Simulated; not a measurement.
Start of a relaxation of Al-slab on hBN (a run towards one local minimum of the spacing) (layers strained to one cell):

```yaml
crystal:
  lattice:
    - [7.52646, 0.00000, 0.00000]
    - [-3.76323, 6.51810, 0.00000]
    - [0.00000, 0.00000, 28.06300]
  atoms:
    - { symbol: B, position: [0.11111, 0.22222, 0.32071] }
    - { symbol: B, position: [0.11111, 0.55556, 0.32071] }
    - { symbol: B, position: [0.11111, 0.88889, 0.32071] }
    - { symbol: B, position: [0.44444, 0.22222, 0.32071] }
    - { symbol: B, position: [0.44444, 0.55556, 0.32071] }
    - { symbol: B, position: [0.44444, 0.88889, 0.32071] }
    - { symbol: B, position: [0.77778, 0.22222, 0.32071] }
    - { symbol: B, position: [0.77778, 0.55556, 0.32071] }
    - { symbol: B, position: [0.77778, 0.88889, 0.32071] }
    - { symbol: N, position: [0.22222, 0.11111, 0.32071] }
    - { symbol: N, position: [0.22222, 0.44444, 0.32071] }
    - { symbol: N, position: [0.22222, 0.77778, 0.32071] }
    - { symbol: N, position: [0.55556, 0.11111, 0.32071] }
    - { symbol: N, position: [0.55556, 0.44444, 0.32071] }
    - { symbol: N, position: [0.55556, 0.77778, 0.32071] }
    - { symbol: N, position: [0.88889, 0.11111, 0.32071] }
    - { symbol: N, position: [0.88889, 0.44444, 0.32071] }
    - { symbol: N, position: [0.88889, 0.77778, 0.32071] }
    - { symbol: Al, position: [0.19048, 0.23810, 0.43117] }
    - { symbol: Al, position: [0.33333, 0.66667, 0.43117] }
    - { symbol: Al, position: [0.47619, 0.09524, 0.43117] }
    - { symbol: Al, position: [0.61905, 0.52381, 0.43117] }
    - { symbol: Al, position: [0.76191, 0.95238, 0.43117] }
    - { symbol: Al, position: [0.90476, 0.38095, 0.43117] }
    - { symbol: Al, position: [0.04762, 0.80952, 0.43117] }
    - { symbol: Al, position: [0.38095, 0.47619, 0.51388] }
    - { symbol: Al, position: [0.52381, 0.90476, 0.51388] }
    - { symbol: Al, position: [0.66667, 0.33333, 0.51388] }
    - { symbol: Al, position: [0.80952, 0.76190, 0.51388] }
    - { symbol: Al, position: [0.95238, 0.19048, 0.51388] }
    - { symbol: Al, position: [0.09524, 0.61905, 0.51388] }
    - { symbol: Al, position: [0.23810, 0.04762, 0.51388] }
    - { symbol: Al, position: [0.42857, 0.28571, 0.59658] }
    - { symbol: Al, position: [0.57143, 0.71429, 0.59658] }
    - { symbol: Al, position: [0.71429, 0.14286, 0.59658] }
    - { symbol: Al, position: [0.85714, 0.57143, 0.59658] }
    - { symbol: Al, position: [0.00000, 0.00000, 0.59658] }
    - { symbol: Al, position: [0.14286, 0.42857, 0.59658] }
    - { symbol: Al, position: [0.28571, 0.85714, 0.59658] }
    - { symbol: Al, position: [0.19048, 0.23810, 0.67929] }
    - { symbol: Al, position: [0.33333, 0.66667, 0.67929] }
    - { symbol: Al, position: [0.47619, 0.09524, 0.67929] }
    - { symbol: Al, position: [0.61905, 0.52381, 0.67929] }
    - { symbol: Al, position: [0.76191, 0.95238, 0.67929] }
    - { symbol: Al, position: [0.90476, 0.38095, 0.67929] }
    - { symbol: Al, position: [0.04762, 0.80952, 0.67929] }
```

Calculation: PBE+D3(BJ) (plane waves to 420 eV, PAW). Spin–orbit coupling is left out. Its k-point mesh 5×5×1, Fermi–Dirac width 0.05 eV. A dipole correction is on.

Held fixed: the whole cell; x and y of atoms 33, 34, 35, 36, 37, 38, 39, 40, 41, 42, 43, 44, 45, 46 are held; free forces relaxed under 0.02 eV/Å.

Q: What does it relax into, and how much energy is released?

A: The energy falls by 0.396 eV, and the end has space group P3, which the start had and the run cannot lower; the largest move of an atom within the cell is 0.238 Å (N12).

```yaml
crystal:
  lattice:
    - [7.52646, 0.00000, 0.00000]
    - [-3.76323, 6.51810, 0.00000]
    - [0.00000, 0.00000, 28.06300]
  atoms:
    - { symbol: B, position: [0.11109, 0.22226, 0.31257] }
    - { symbol: B, position: [0.11121, 0.55557, 0.31254] }
    - { symbol: B, position: [0.11117, 0.88891, 0.31257] }
    - { symbol: B, position: [0.44438, 0.22226, 0.31284] }
    - { symbol: B, position: [0.44443, 0.55564, 0.31254] }
    - { symbol: B, position: [0.44436, 0.88879, 0.31254] }
    - { symbol: B, position: [0.77774, 0.22212, 0.31284] }
    - { symbol: B, position: [0.77788, 0.55562, 0.31284] }
    - { symbol: B, position: [0.77774, 0.88883, 0.31257] }
    - { symbol: N, position: [0.22223, 0.11115, 0.31243] }
    - { symbol: N, position: [0.22228, 0.44447, 0.31223] }
    - { symbol: N, position: [0.22219, 0.77772, 0.31223] }
    - { symbol: N, position: [0.55546, 0.11109, 0.31271] }
    - { symbol: N, position: [0.55563, 0.44454, 0.31271] }
    - { symbol: N, position: [0.55553, 0.77781, 0.31223] }
    - { symbol: N, position: [0.88885, 0.11108, 0.31243] }
    - { symbol: N, position: [0.88891, 0.44437, 0.31271] }
    - { symbol: N, position: [0.88892, 0.77777, 0.31243] }
    - { symbol: Al, position: [0.19052, 0.23766, 0.43822] }
    - { symbol: Al, position: [0.33333, 0.66667, 0.43827] }
    - { symbol: Al, position: [0.47670, 0.09497, 0.43806] }
    - { symbol: Al, position: [0.61828, 0.52330, 0.43806] }
    - { symbol: Al, position: [0.76234, 0.95286, 0.43822] }
    - { symbol: Al, position: [0.90503, 0.38172, 0.43806] }
    - { symbol: Al, position: [0.04714, 0.80948, 0.43822] }
    - { symbol: Al, position: [0.38096, 0.47613, 0.52058] }
    - { symbol: Al, position: [0.52387, 0.90483, 0.52058] }
    - { symbol: Al, position: [0.66667, 0.33333, 0.52051] }
    - { symbol: Al, position: [0.80937, 0.76179, 0.52057] }
    - { symbol: Al, position: [0.95242, 0.19063, 0.52057] }
    - { symbol: Al, position: [0.09517, 0.61904, 0.52058] }
    - { symbol: Al, position: [0.23821, 0.04758, 0.52057] }
    - { symbol: Al, position: [0.42857, 0.28571, 0.60034] }
    - { symbol: Al, position: [0.57143, 0.71429, 0.60036] }
    - { symbol: Al, position: [0.71429, 0.14286, 0.60034] }
    - { symbol: Al, position: [0.85714, 0.57143, 0.60034] }
    - { symbol: Al, position: [0.00000, 0.00000, 0.60033] }
    - { symbol: Al, position: [0.14286, 0.42857, 0.60036] }
    - { symbol: Al, position: [0.28571, 0.85714, 0.60036] }
    - { symbol: Al, position: [0.19048, 0.23810, 0.68281] }
    - { symbol: Al, position: [0.33333, 0.66667, 0.68283] }
    - { symbol: Al, position: [0.47619, 0.09524, 0.68281] }
    - { symbol: Al, position: [0.61905, 0.52381, 0.68281] }
    - { symbol: Al, position: [0.76190, 0.95238, 0.68281] }
    - { symbol: Al, position: [0.90476, 0.38095, 0.68281] }
    - { symbol: Al, position: [0.04762, 0.80952, 0.68281] }
```
